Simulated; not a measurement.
Given:

```
CELL_PARAMETERS angstrom
      0.02764     3.09885     3.09885
      3.09885     0.02764     3.09885
      3.09885     3.09885     0.02764
ATOMIC_POSITIONS crystal
  Al 0.99933 0.99933 0.99933
  Sb 0.75067 0.75067 0.75067
```

Computed with PBEsol with spin-orbit coupling, rigid bands (plane waves, PAW). Condition of this run: uniaxial stress along [111] of -1 GPa (compression positive) (the target of the relaxation). Cell: cell and atoms relaxed with PBEsol, then loaded as said.

Question: What conductivity effective mass do dilute holes have at 300 K, from the conductivity averaged over directions?

Answer: 0.34 mₑ. Under this stress the holes are heavier along [111] than across it.

Question: Predict the electron conductivity mass (n e² τ/σ) at 300 K, with σ averaged over directions.

Answer: 0.36 mₑ. The electrons are lighter along [111] than across it.

Question: And the band gap?

Answer: 0.89 eV at this level; semilocal functionals usually fall short of the measured gap.

Rigid bands, one relaxation time for all states, no polarons.
